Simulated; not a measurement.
Consider Cu in the fcc (Cu type) structure (space group Fm-3m, No. 225; a = 3.564 Å).

The other end (x = 1) is Ag in the fcc (Cu type) structure (space group Fm-3m, No. 225): 16.66 Å³/atom, gap zero.

Computed with PBEsol, PAW, 420 eV (no SOC).

Before the change:

The shortest interatomic distance is 2.520 Å and the band gap is zero.

Perturbation: Ag replaces 75.0 % of the Cu, ordered in a cell of 4 atoms (starting symmetry C2/m) and fully relaxed.

Tabulated Pauling electronegativity and covalent radius: Cu 1.90, 1.32 Å; Ag 1.93, 1.45 Å.

Starting cell:

```yaml
crystal:
  lattice:
    - [0.00000, -1.97147, -1.97147]
    - [-1.97147, -1.97147, 3.94294]
    - [-3.94294, 1.97147, -1.97147]
  atoms:
    - { symbol: Ag, position: [0.00000, 0.00000, 0.00000] }
    - { symbol: Cu, position: [0.50000, 0.00000, 0.50000] }
    - { symbol: Ag, position: [0.75000, 0.50000, 0.25000] }
    - { symbol: Ag, position: [0.25000, 0.50000, 0.75000] }
```

**Question.** How does this affect the mixing energy?

**Answer.** The mixing energy comes out as +0.08 eV/atom (to 0.01 eV only: unlike meshes or grids).

**Question.** Estimate the effect on the shortest interatomic distance.

**Answer.** The shortest interatomic distance increases by 0.187 Å (2.520 Å → 2.707 Å).

**Question.** Estimate the effect on the deviation of the volume from the linear.

**Answer.** The deviation of the volume from the linear (Vegard-type) interpolation amounts to +0.6 %.

**Question.** What happens to the band gap?

**Answer.** The band gap remains zero.

Each cell is one ordered arrangement of few atoms, which overstates ordering effects compared with a random alloy. Stability against distortions was not tested. All final runs are without spin polarisation.
